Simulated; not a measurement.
Consider this model of amorphous Ti16Te32. The frame is taken from the quench, at a set temperature of 300 K (mean kinetic temperature of the stretch 309 K), run with the CHGNet potential and a short-range wall. The volume is set by the preparation, not predicted. It is a model cell: composition and starting density were chosen by hand, and all elements were melted together. Levels lie close to the Fermi energy in this frame, and no moments were tried. The stretch lasted under a few ps.

```
CELL_PARAMETERS angstrom
     11.07909     0.00000     0.00000
      0.00000    11.07909     0.00000
      0.00000     0.00000    11.07909
ATOMIC_POSITIONS crystal
  Ti 0.80429 0.23026 0.13889
  Ti 0.41402 0.82341 0.56185
  Ti 0.92173 0.60521 0.85337
  Ti 0.94187 0.71330 0.13944
  Ti 0.24686 0.62082 0.15538
  Ti 0.82268 0.08943 0.38177
  Ti 0.28174 0.29546 0.35818
  Ti 0.37222 0.61317 0.77751
  Ti 0.33098 0.52250 0.51423
  Ti 0.69603 0.18383 0.62031
  Ti 0.71981 0.51434 0.19347
  Ti 0.91167 0.30926 0.50071
  Ti 0.44690 0.04424 0.68094
  Ti 0.91790 0.98623 0.15980
  Ti 0.17984 0.11471 0.09351
  Ti 0.40461 0.22888 0.96741
  Te 0.13161 0.51770 0.35366
  Te 0.55623 0.60005 0.60485
  Te 0.85864 0.72639 0.65632
  Te 0.31950 0.37035 0.78590
  Te 0.85620 0.37964 0.73188
  Te 0.27971 0.02316 0.87679
  Te 0.39163 0.72742 0.33184
  Te 0.43449 0.65733 0.01451
  Te 0.67923 0.03338 0.17981
  Te 0.50456 0.81536 0.77743
  Te 0.95288 0.84244 0.37001
  Te 0.20176 0.71734 0.61478
  Te 0.87765 0.86520 0.94077
  Te 0.72415 0.67549 0.98593
  Te 0.15401 0.66523 0.91762
  Te 0.45606 0.47818 0.29343
  Te 0.13212 0.35219 0.56664
  Te 0.28329 0.06408 0.50558
  Te 0.88012 0.55211 0.42809
  Te 0.90397 0.08546 0.61956
  Te 0.39888 0.14402 0.20418
  Te 0.47023 0.30973 0.57056
  Te 0.62702 0.35640 0.02705
  Te 0.93467 0.47457 0.08346
  Te 0.70997 0.31733 0.37234
  Te 0.22533 0.36506 0.08743
  Te 0.61598 0.11560 0.84700
  Te 0.13847 0.88361 0.17994
  Te 0.60160 0.99807 0.49123
  Te 0.03069 0.17966 0.30455
  Te 0.97751 0.16083 0.97650
  Te 0.70395 0.75265 0.27328
```

All values below come from PBE-D3(BJ), scalar-relativistic without spin-orbit coupling, PAW (unnamed code default set, large-core Te) (plane waves to 420 eV). Sampling: one k-point at (1/4, 1/4, 1/4); Fermi-Dirac width 0.05 eV; no spin polarisation. One k-point is coarse where levels lie close to the Fermi energy, as here: forces can move by some tenths of an eV/Å on a denser mesh.

What static pressure (without the ions' kinetic part) does the frame have on this sampling and cutoff?

-1.47 GPa

Which atoms bear the largest forces, and how large is the r.m.s. force component?

Ti10 (1.53 eV/Å along [-0.85, 0.52, -0.02]), Ti2 (1.50 eV/Å along [-0.15, -0.23, -0.96]), Ti1 (1.49 eV/Å along [0.65, 0.60, 0.48]), Te26 (1.44 eV/Å along [0.50, 0.75, 0.44]), Te36 (1.39 eV/Å along [0.89, -0.46, 0.02]), Te33 (1.36 eV/Å along [0.89, -0.14, 0.44]), Te44 (1.33 eV/Å along [0.83, -0.53, -0.17]), Te17 (1.33 eV/Å along [0.61, 0.31, -0.72]). The r.m.s. component is 0.49 eV/Å.
